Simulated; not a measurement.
We consider BaAl₄ (I4/mmm, No. 139), described by r²SCAN+SOC (plane waves, PAW).

Run with plane-wave cutoff 560 eV, 18×18×18 k mesh, Fermi–Dirac smearing 0.05 eV, PAW data made under PBE.

Cell (relaxed at this level):

```
CELL_PARAMETERS angstrom
     -2.28316     2.28316     5.66402
      2.28316    -2.28316     5.66402
      2.28316     2.28316    -5.66402
ATOMIC_POSITIONS crystal
  Ba 0.00000 0.00000 0.00000
  Al 0.75000 0.25000 0.50000
  Al 0.25000 0.75000 0.50000
  Al 0.38061 0.38061 0.00000
  Al 0.61939 0.61939 0.00000
```

Q: What does this level give for the bulk modulus and pressure derivative B′ of the bulk modulus?

A: 
- bulk modulus = 54.4 GPa
- pressure derivative B′ of the bulk modulus = 4.1

The run finds no gap.

Note: the bulk modulus comes from volumes at which shape and atoms were relaxed.
